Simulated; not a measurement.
1T (CdI2-type) MgBr2 was calculated with G0W0@PBEsol (hard PAW, contour deformation, complete-basis limit).

Settings: largest k mesh 6×6×4 (not extrapolated in the mesh).

Cell (measured lattice):

```
CELL_PARAMETERS angstrom
      3.81000     0.00000     0.00000
     -1.90500     3.29956     0.00000
      0.00000     0.00000     6.26000
ATOMIC_POSITIONS crystal
  Mg 0.00000 0.00000 0.00000
  Br 0.33333 0.66667 0.25000
  Br 0.66667 0.33333 0.75000
```

Problem. Give the computed band gap.

Solution. 
* **band gap**: 6.43 eV (direct)

Note: cell and atoms aren't relaxed at this level; the gap holds a correction of +0.20 eV to the complete basis.

Spin–orbit coupling is not included.
